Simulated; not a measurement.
A periodic model of amorphous C100:

```xyz
100
Lattice="9.4427 0.0000 0.0000 0.0000 9.4427 0.0000 0.0000 0.0000 9.4427" Properties=species:S:1:pos:R:3 pbc="T T T"
C      6.3269     1.4133     8.8399
C      3.7575     3.6077     8.2280
C      3.1217     8.1924     6.9589
C      2.4114     2.1891     6.1062
C      1.1730     9.3463     0.3821
C      0.4043     3.7319     2.3853
C      3.8139     5.8629     5.1822
C      0.5395     5.9517     5.1105
C      1.5935     8.3239     2.4522
C      3.3248     7.3759     8.0867
C      9.1039     6.6466     4.2767
C      5.6172     0.9902     0.5426
C      6.2109     1.4659     4.9506
C      5.3873     8.9829     0.6539
C      2.1226     7.7117     6.0541
C      3.6869     2.1782     1.8073
C      7.1055     2.3593     5.4548
C      9.2754     8.1041     4.4145
C      8.2053     8.1250     9.3798
C      2.3816     0.5209     0.8120
C      0.6438     0.6877     6.3232
C      3.0471     6.2309     1.3598
C      8.2351     8.7959     4.9889
C      5.0381     5.7210     7.7173
C      8.8798     7.8126     1.1447
C      6.5316     3.6256     5.8318
C      7.9963     6.9573     1.9965
C      6.1535     3.7654     2.8308
C      6.1628     4.7759     3.8777
C      4.3490     9.2767     4.8727
C      1.1015     4.8775     0.2421
C      4.3810     3.2900     4.6838
C      2.9488     1.7774     0.5012
C      0.3018     2.4192     4.7922
C      3.7682     8.0870     4.1303
C      5.4383     0.1123     6.7255
C      0.6344     8.4694     1.3589
C      1.2683     1.6356     5.3994
C      4.4821     5.0857     6.3133
C      2.7061     4.9963     4.4610
C      3.4714     3.9592     3.7185
C      0.0540     4.3816     1.1802
C      6.7997     5.9981     3.9587
C      6.4615     5.4229     7.6040
C      1.9092     2.1998     7.6023
C      3.4851     2.9702     5.8492
C      4.5718     6.9118     4.6580
C      2.3357     6.3886     8.4282
C      1.3164     4.8375     4.5784
C      4.7488     7.1203     8.3468
C      8.0738     6.3863     3.2777
C      5.7176     7.8961     8.9422
C      5.8860     3.6646     1.3297
C      7.0779     2.6978     8.8479
C      4.9965     8.1996     1.7827
C      3.3916     1.0718     2.8449
C      1.5798     3.2620     2.7137
C      0.7278     3.2979     7.5898
C      1.2253     8.3267     3.9159
C      8.9683     2.9184     7.0490
C      5.7403     2.4677     2.9549
C      4.9652     4.6942     0.7149
C      5.4488     6.8314     1.7074
C      1.2506     6.5952     6.2749
C      2.9304     2.5100     8.6998
C      2.3104     8.0956     4.6786
C      7.0995     3.5212     0.5140
C      7.8485     0.1597     7.3453
C      7.8876     3.5732     7.7822
C      0.7086     3.6076     3.9090
C      0.5853     4.7717     8.2593
C      6.1283     7.0980     4.6922
C      6.4868     0.4855     7.6606
C      4.0727     1.0035     4.0010
C      1.3294     5.9444     7.5401
C      6.8344     6.7308     1.2369
C      3.7484     8.2587     2.5680
C      2.7031     7.2824     2.1244
C      2.9952     3.2906     2.6046
C      3.8078     3.8798     6.8444
C      8.5151     2.0716     5.7903
C      7.0456     7.1989     9.2321
C      8.4849     4.8020     8.5466
C      2.7275     9.4172     2.1725
C      2.1926     5.7057     0.2886
C      6.8832     4.2038     6.9747
C      8.6422     9.0921     8.4559
C      5.8871     0.0332     5.2558
C      7.4294     5.9597     8.3663
C      1.0925     0.9117     7.5855
C      5.4284     4.2676     5.1475
C      4.1381     9.1207     6.4237
C      6.7929     8.3265     4.9648
C      8.6208     0.4570     6.0459
C      4.4996     5.8859     1.3797
C      4.5431     4.6184     8.8140
C      5.2377     2.1700     1.5730
C      0.4948     0.1893     8.6503
C      5.0697     2.0417     4.1954
C      8.3044     4.3474     0.5065
```

Computed with PBE-D3(BJ), scalar-relativistic without spin-orbit coupling (plane waves to 420 eV, PAW).

A CHGNet melt-quench gave the starting glass, which DFT then relaxed. The hot cell started wider than the set density and was brought back towards it in steps. It is the lowest in DFT energy of 2 quenches. It is a model cell: composition and starting density were chosen by hand, and all elements were melted together. The geometry includes D3(BJ) dispersion. A short ab initio anneal came between quench and relaxation. Its density started from a set value of 3.27 and ended at 2.37 g/cm³. The quench (nominally 820 K/ps over its main leg) was far faster than any real one, so the model tends to hold more defects than a real film. One small periodic cell is one sample of the glass; other quenches scatter about these values. The volume was free in the relaxation, at fixed shape. Stress components on the final sampling reach 5.3 GPa. On a 2×2×2 Γ-centred mesh force components of up to 0.18 eV/Å stay, since the relaxation ran on one k-point at (1/4, 1/4, 1/4).

Cut-offs for bonds: C-C 1.80 Å.

Problem. Give the coordination numbers, mean bond lengths and angles.

Solution. 
```yaml
Mean coordination of C: 3.22 (78 with 3, 22 with 4)
Mean C-C bond: 1.479 Å (spread 0.077 Å, 161 counted)
Bond angle at C: mean 115.3°, spread 12.6°
```
